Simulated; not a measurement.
Consider a (001) superlattice of 1 layers of MgO and 5 of TiN (both in the rock salt type), in-plane lattice that of MgO; the cell holds Mg1O1Ti5N5.

These are PBE (plane waves to 420 eV, PAW) values and carry that method's errors. No spin–orbit coupling; the runs are not spin-polarised. Its k-point mesh 12×12×3, Fermi–Dirac width 0.05 eV.

### Question
Predict its period.

### Answer
The period is 12.89 Å and the in-plane lattice vector is 3.008 Å.
